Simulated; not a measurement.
System: TeO2 (Pbca, No. 61). Method: r²SCAN (plane waves, PAW).

Run with plane-wave cutoff 560 eV, 6×6×4 k mesh (along the axes of the cell as run), Fermi–Dirac smearing 0.01 eV, scalar-relativistic PAW data made under PBE.

Results at a series of volumes:

```
V (Å³/atom)  E − E_lowest (meV/atom)  P (GPa)
-----------  -----------------------  -------
15.290                          2.32    1.264
15.608                          0.54    0.557
15.927                          0.00    0.004
16.245                          0.47   -0.448
16.564                          1.72   -0.796
```

Estimate the bulk modulus from the pressures at 15.608 and 16.245 Å³/atom, and compare it with a fit to all energies.

B = −V dP/dV. Between V = 15.608 and 16.245 Å³/atom, dP/dV = (-0.448 − (0.557))/(16.245 − 15.608) = -1.58 GPa per Å³/atom; at the midpoint 15.927 Å³/atom this gives B ≈ 25.1 GPa. The third-order Birch–Murnaghan fit gives V0 = 15.925 Å³/atom, B0 = 25.1 GPa, B′ = 10.5, which lies within 1 % of that estimate.

Shape and atoms are relaxed at each volume.

Measured, for comparison: equilibrium volume per atom 15.36 Å³/atom (temperature not stated, no zero-point or thermal correction, from a published cell, temperature and pressure not stated; literature value). Computed less measured: equilibrium volume per atom +3.7 %.

Spin–orbit coupling is not included.

Computing time: very roughly 3 core-hours.
